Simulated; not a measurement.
**A computed series for SiO2: response to strain**

Start from SiO$_{2}$ in the rutile structure (space group P4_2/mnm, No. 136; a = 4.195 Å, c = 2.678 Å). Axes: x, y, z lie along a, b, c of the conventional cell.

Strains are applied to the cell and any free atomic positions relax.

The values are results of an electronic-structure code, PBEsol, PAW, cutoff 420 eV, without spin-orbit coupling, not measurements.

```tsv
uniaxial strain ε_zz (%)	band gap (eV)
-3	5.99
-2.4	5.86
-1.8	5.74
-1.2	?
-0.6	5.48
0	5.35
```

### Question
Fit E_g = E₀ + Dε (ε in %) to the rows shown and predict the withheld row.

### Answer
Least squares on the printed values gives E₀ = 5.35 eV, D = -213 meV per % of strain (largest residual 0.00 eV); this predicts 5.61 eV, and the run gives 5.61 eV, in agreement.

No phonon test of stability was made.
